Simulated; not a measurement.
Terminations of the (221) surface of germanium, measured from the surface 'H on every dangling bond'. Atoms come from or go to: Cl: ½ Cl2(g), H: ½ H2(g). ΔE is the energy of forming the row's surface from that one (negative: more stable at these reservoirs); the vacuum level's shift is aligned on the shared bottom. No zero-point or thermal terms. These are constructed structures in small cells; real faces may alloy, dewet or reconstruct in larger ones, and not all known structures of the face are among them. Slabs of about 13 Å with all that they carry, Fermi-Dirac smearing of 0.025 eV. Bottom of the slabs: built like the top, H on every dangling bond, free. Relaxed from the named starts with such symmetry as they have, on meshes of like density; energies extrapolated to zero smearing; no spin-orbit coupling, no U. Spin-polarised runs, if any, are marked in brackets, and their order is one that fits the cell; the others ran without spin. A dash marks a value that is undefined for that row (no clear gap, or no work function of a gapped slab) or was not read reliably on its mesh.

Computed with PBE (plane waves to 420 eV, PAW).

```
surface                                                                                 atoms added per 1x1  ΔE per 1x1 (eV)  slab gap (eV)  shift of the vacuum level (eV)
--------------------------------------------------------------------------------------  -------------------  ---------------  -------------  ------------------------------
Cl on a one-bond Ge at depth 1.9 Å, H on the other 7 dangling bonds                         +0.5 Cl, -0.5 H            -0.76           0.64                            0.25
H on 7 of 8 dangling bonds, none on a one-bond Ge at depth 1.0 Å [spin, 0.9 μB a cell]               -0.5 H             0.38              –                            0.05
H on every dangling bond                                                                               none             0.00           0.64                            0.00
H on 7 of 8 dangling bonds, none on a one-bond Ge at depth 0.5 Å [spin, 0.9 μB a cell]               -0.5 H              ___              –                            0.08
Cl on a one-bond Ge at depth 1.0 Å, H on the other 7 dangling bonds                         +0.5 Cl, -0.5 H            -0.76            ___                            0.36
H on 7 of 8 dangling bonds, none on a one-bond Ge at depth 1.9 Å [spin, 0.9 μB a cell]               -0.5 H             0.38              –                            0.04
Cl on every dangling bond                                                                       +4 Cl, -4 H            -5.31              –                            1.73
no caps                                                                                                -4 H             2.26              –                           -0.08
Cl on a one-bond Ge at depth 0.0 Å, H on the other 7 dangling bonds                         +0.5 Cl, -0.5 H            -0.75           0.64                            0.50
H on 7 of 8 dangling bonds, none on a one-bond Ge at depth 0.0 Å [spin, 0.9 μB a cell]               -0.5 H             0.37              –                            0.07
Cl on a one-bond Ge at depth 0.5 Å, H on the other 7 dangling bonds                         +0.5 Cl, -0.5 H            -0.75           0.64                            0.29
```

Q: What belongs in the gaps?

A: 
- H on 7 of 8 dangling bonds, none on a one-bond Ge at depth 0.5 Å [spin, 0.9 μB a cell], ΔE per 1x1 (eV): 0.36
- Cl on a one-bond Ge at depth 1.0 Å, H on the other 7 dangling bonds, slab gap (eV): 0.63
